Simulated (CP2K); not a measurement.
A self-consistent single point of TiPd (Pm-3m, 4 atoms in the cell) with CP2K.

Method: CP2K with PBEsol, GPW, DZVP-MOLOPT-SR-GTH basis, GTH-PBE potentials (GTH_POTENTIALS).

The change in words: 1 x 1 x 2 supercell, mesh divided and rounded up; ADDED_MOS: 6 → 11; KPOINTS/SCHEME: MONKHORST-PACK 7 7 7 → MACDONALD 7 7 4 0 0 0.125. Reference geometry:
```
CELL_PARAMETERS angstrom
      3.14089     0.00000     0.00000
      0.00000     3.14089     0.00000
      0.00000     0.00000     3.14089
ATOMIC_POSITIONS crystal
  Ti 0.50000 0.50000 0.50000
  Pd 0.00000 0.00000 0.00000
```

Reference input (self-consistent single point, DFT PBEsol, GPW, DZVP-MOLOPT-SR-GTH basis, GTH-PBE potentials (GTH_POTENTIALS)): CUTOFF = 600 Ry; REL_CUTOFF = 40 Ry; SMEAR/METHOD = MARZARI_VANDERBILT; SIGMA = 0.1 eV; KPOINTS/SCHEME = MONKHORST-PACK 7 7 7; XC_FUNCTIONAL = PBE:PBESOL; Ti/BASIS_SET = DZVP-MOLOPT-SR-GTH-q12; Ti/POTENTIAL = GTH-PBE-q12; Pd/BASIS_SET = DZVP-MOLOPT-SR-GTH-q18; Pd/POTENTIAL = GTH-PBE-q18; METHOD = GPW; EPS_DEFAULT = 1e-10. This run's input differs from it in these lines:

```diff
@@ -24,3 +24,3 @@
       MAX_SCF 100
-      ADDED_MOS 6
+      ADDED_MOS 11
       &DIAGONALIZATION
@@ -40,3 +40,3 @@
     &KPOINTS
-      SCHEME MONKHORST-PACK 7 7 7
+      SCHEME MACDONALD 7 7 4 0 0 0.125
     &END KPOINTS
@@ -68,3 +68,3 @@
       B 0.00000000 3.14088600 0.00000000
-      C 0.00000000 0.00000000 3.14088600
+      C 0.00000000 0.00000000 6.28177200
       PERIODIC XYZ
@@ -73,4 +73,6 @@
       SCALED
-      Ti       0.50000000     0.50000000     0.50000000
+      Ti       0.50000000     0.50000000     0.25000000
+      Ti       0.50000000     0.50000000     0.75000000
       Pd       0.00000000     0.00000000     0.00000000
+      Pd       0.00000000     0.00000000     0.50000000
     &END COORD
```

Output (repeated stretches shortened):

```
 SCF WAVEFUNCTION OPTIMIZATION

  Step     Update method      Time    Convergence         Total energy    Change
     1 NoMix/Diag. 0.20E+00      -     1.69381670      -371.7421314075 -3.72E+02
     2 Broy./Diag. 0.20E+00      -     0.99870161      -380.7730501956 -9.03E+00
     3 Broy./Diag. 0.20E+00      -     0.06471503      -374.0723264134  6.70E+00
     4 Broy./Diag. 0.20E+00      -     0.15102424      -372.2327661827  1.84E+00
     5 Broy./Diag. 0.20E+00      -     0.07572758      -370.4598256410  1.77E+00
     6 Broy./Diag. 0.20E+00      -     0.00823455      -370.3407691927  1.19E-01
   [... 5 lines left out ...]
    12 Broy./Diag. 0.20E+00      -     0.00013491      -370.5042940460  9.72E-04
    13 Broy./Diag. 0.20E+00      -     0.00000401      -370.5040430717  2.51E-04
    14 Broy./Diag. 0.20E+00      -     0.00001042      -370.5041379765 -9.49E-05
    15 Broy./Diag. 0.20E+00      -     0.00000072      -370.5042333128 -9.53E-05
  *** SCF run converged in    15 steps ***

  Overlap energy of the core charge distribution:               0.00000000000000
  Self energy of the core charge distribution:               -659.64553619421883
  Core Hamiltonian energy:                                    159.25312147398023
  Hartree energy:                                             169.26465552382729
  Exchange-correlation energy:                                -39.37647522858595
  Smearing free energy correction:                              0.00000111224285
  Fermi energy:                                                 0.51102383987220

  Total energy:                                              -370.50423331277284

 ENERGY| Total FORCE_EVAL ( QS ) energy [hartree]           -370.504217411749494

 FORCES| Atomic forces [hartree/bohr]
   [... lines left out ...]

 STRESS| Analytical stress tensor [bar]
 STRESS|                        x                   y                   z
 STRESS|      x       -5.98421025934E+03  -1.69559261774E-04  -4.94549485482E-04
 STRESS|      y       -1.69559261774E-04  -5.98421025942E+03  -4.94546501227E-04
 STRESS|      z       -4.94549485482E-04  -4.94546501227E-04  -4.76851398525E+03
 STRESS| 1/3 Trace                                            -5.57897816801E+03
```

The run converged in 15 iterations. Against the reference run the free energy goes up by 4.7 meV/atom and the pressure hardly changes (-0.62 to -0.56 GPa). Both cells describe the same crystal, so the energy difference is no effect of the supercell: it comes mainly from the k-meshes, which sample the doubled axis differently. The unequal xx and zz stresses of this cubic crystal have the same origin.

The starting cell comes from a database of published, mostly measured structures (it also holds non-ambient and calculated ones), without a prior relaxation at this level. Its lattice was rescaled by a random factor within 2.5 % of one. Spin polarisation is off. Values carry the incompleteness of an atom-centred basis. The potentials were made for another functional than the one used.

Cost on one core of a shared machine: roughly 2 min.
